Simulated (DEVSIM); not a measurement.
Structure: TaN/Ta2O5/n-InP capacitor, at 300 K.

Layer 1 from the left is Ta2O5, thickness (nm) 3.90. Layer 2 from the left is InP, thickness (nm) 5100, Nd (cm⁻³) 1.5e16.

Metal gate on the left, work function 4.4 eV. Fixed charge at the semiconductor interface -1.4e11 cm⁻² (in units of +e); no interface traps.

The device is made up for the run: typed textbook-type constants, with dimensions and the other settings drawn at random. Values at 300 K.

Ta2O5: gap (eV) 4.4, affinity (eV) 3.3, permittivity 24. InP: gap (eV) 1.344, affinity (eV) 4.38, permittivity 12.5, Nc (cm⁻³) 5.7e17, Nv (cm⁻³) 1.1e19.

Simulated with DEVSIM: 1D Poisson equation in equilibrium, Boltzmann statistics, complete ionisation; no quantum confinement or tunnelling. Metal contacts follow the ideal Schottky-Mott rule: no Fermi-level pinning, no interface dipoles.

### Question
What does the simulation give for the threshold voltage (band bending 2φF)?

### Answer
threshold voltage (band bending 2φF) -1.16 V.
